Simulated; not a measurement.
By PBEsol, the system below comes out a metal.

Consider the following.

```xyz
2
Lattice="2.9168 0.0000 0.0000 0.0000 2.9168 0.0000 1.4584 -1.4584 2.0625" Properties=species:S:1:pos:R:3 pbc="T T T"
V      0.0000     0.0000     0.0000
N      1.4584     1.4584     0.0000
```

Space group of this cell: Fm-3m, rock salt. The cell is taken as given; by PBEsol its mean pressure is -12.0 GPa.

Calculation: PBEsol (plane waves, PAW).

Varied: the period of the mesh across the current. Costs are rough processor-time ratios of whole runs on one shared host; the tightest setting serves as the reference and is not exact either. The current runs along the normal of (001), and the conductance is averaged over energies within 0.1 eV of the Fermi level.

```tsv
setting	rough cost against the tightest	ballistic conductance per area (both spins) (× 10¹⁵ S/m²)
10×10	about 1/10	1.59
14×14	about 1/8	1.63
24×24	about 1/5	1.64
38×38	about 1/3	1.64
70×70	1	1.64
```

### Question
Which is the loosest setting from which on the ballistic conductance per area (both spins) stays within 0.033 × 10¹⁵ S/m² of the tightest one?

### Answer
14×14; its cost against the tightest setting's is about 1/8. The loosest setting misses by 0.049 × 10¹⁵ S/m².
